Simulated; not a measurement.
# Worked sum: formation energy of the neutral Te_i in Te (P3₁21)

This concerns the formation energy of the neutral Te_i in Te (P3₁21). Reaction: 82 Te (P3₁21) → cell A.

A: a supercell of 81 sites of Te (P3₁21) with Te off the lattice sites (4 Te at 2.75–3.14 Å); spin state with PBE: run without spin. The interstitial was relaxed from one starting position, so this may be a local minimum, and other configurations may lie lower.

Setting: static, neutral cells (PAW) whose structures rest at the PBE+D3(BJ) level. The program runs with its PAW set soft_1. Larger cells are relaxed on a coarser mesh till forces fall under 0.03 eV/Å, which some starts already meet. Spin-orbit coupling is left out. Mesh and cell size may move defect energies by 0.1 eV or more.

Total energies of the cells in eV, at zero smearing width. They compare only within one column; the weights balance every element.

```tsv
cell	atoms	weight	PBE+D3(BJ)
A: Te:Te_i	82	+1	-572397.54326
Te (P3₁21)	81	−82/81	-565419.76760
```

PBE+D3(BJ): (-572397.54326) − 82/81 × (-565419.76760) = 2.715 eV.

What follows from the PBE+D3(BJ) value: With the reservoirs of the reaction as written, and without entropy terms or charged states, the share of sites that hold the defect in this configuration in equilibrium is exp(−2.72 eV/k_BT) = 2.0×10^-14 at 1000 K. This is a formal figure, since tellurium melts well below that temperature.
